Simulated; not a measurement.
What biaxial strain +4.55 %, plane normal [001], relaxed out of plane does to Pd

The reference is Pd in the fcc (Cu type) structure (space group Fm-3m, No. 225; a = 3.943 Å). Axes: x, y, z lie along the cube axes.

One thing is altered: tensile biaxial strain of 4.55 % in the plane normal to [001], as in epitaxy on a mismatched substrate; the out-of-plane cell vector and the atoms relax.

Level of theory: Kohn–Sham DFT with the PBE functional, run with PAW and 420 eV plane waves, no SOC. Γ-centred 20×20×20 mesh, Fermi–Dirac width 0.05 eV.

| quantity | base | changed | shift |
|---|---|---|---|
| volume per atom | 15.32 Å³ | 15.53 Å³ | +0.21 Å³ |
| shortest interatomic distance | 2.788 Å | 2.755 Å | -0.033 Å |
| energy relative to the base (free energy F) | 0 meV/atom | +14 meV/atom | +14 meV/atom |
| pressure (mean of the normal stresses, compression positive) | 0.0 GPa | -1.8 GPa | -1.8 GPa |
| band gap | zero | zero | – |
| out-of-plane strain (rough) | – | -7.26 % | – |
| mean in-plane stress (compression positive) (rough) | – | -2.6 GPa | – |

Cost of the whole job for the changed cell (relaxation, final SCF and bands): around 70 core-seconds (rough).

Without a gap, meshes like the base's 20×20×20 leave anisotropic stresses uncertain by several tenths of a GPa, and small strain energies with them. Whether these cells are dynamically stable was not tested. All final runs are without spin polarisation.
